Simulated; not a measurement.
Time series of an NVE run of MoSe2 (2H layers), cell Mo32Se64, with the crystal as the starting point [in the run: it stayed crystalline; density 6.83 g/cm³; under uneven stress (diagonal components 1.4 GPa apart)]. Method: PBE + D3(BJ), large-core Se (plane waves, PAW). Free energies are counted from the first row's. On the run's last frame a denser k-mesh moved the forces by 0.040 eV/Å rms, the static pressure by -0.34 GPa and the free energy by -16 meV/atom, which is about how far such values are converged.

```
t (fs)  F − F0 (eV)  E_kin (eV)  P (GPa)  gap at the supercell's Γ (eV)
------  -----------  ----------  -------  -----------------------------
0.0           0.000      13.085     0.10                           0.68
72.0          0.092      12.993    -0.06                           0.62
144.0        -0.670      13.757    -0.10                           0.62
216.0        -0.733      13.814    -0.27                           0.66
288.0        -2.042      15.119    -0.16                           0.73
360.0        -0.240      13.323    -0.47                           0.62
432.0        -0.504      13.588     0.56                           0.64
504.0         0.979      12.109    -0.47                           0.68
576.0        -0.275      13.359     0.94                           0.61
648.0        -0.779      13.865    -1.06                           0.67
720.0        -2.519      15.593     0.38                           0.67
792.0         0.195      12.888    -0.82                           0.64
864.0        -1.210      14.287     0.57                           0.66
936.0        -1.239      14.321    -0.98                           0.67
1008.0       -0.659      13.742     0.23                           0.58
1080.0       -0.147      13.230    -0.17                           0.61
1152.0        0.134      12.950     0.08                           0.62
1224.0       -0.573      13.657    -0.37                           0.61
1296.0        0.182      12.899    -0.05                           0.63
1368.0       -2.293      15.370    -0.37                           0.60
1440.0       -0.383      13.467    -0.41                           0.53
1512.0       -1.851      14.930    -0.05                           0.66
1584.0       -0.284      13.366    -0.30                           0.63
1656.0       -1.088      14.171    -0.36                           0.61
1728.0       -1.391      14.469    -0.23                           0.59
1800.0       -0.285      13.367    -0.60                           0.64
1872.0       -0.450      13.534     0.61                           0.53
1944.0        0.970      12.120    -0.73                           0.57
2016.0       -1.168      14.250     0.48                           0.56
2088.0        1.073      12.019    -0.71                           0.52
2160.0       -1.213      14.290     0.43                           0.58
2232.0       -2.495      15.571    -1.34                           0.67
2304.0        0.506      12.581     0.51                           0.59
2376.0       -1.182      14.264    -0.86                           0.61
```

**Question.** Estimate the mean temperature and pressure of the run and judge its energy conservation.

**Answer.** With 3N − 3 = 285 degrees of freedom, T = 2⟨E_kin⟩/((3N − 3)k_B) = 1120 ± 2 K over all steps; mean pressure -0.18 ± 0.03 GPa; F + E_kin drifts by 0.00 meV/atom per ps, negligible against the kinetic energy. The gap at the supercell's Γ point averages 0.62 eV.
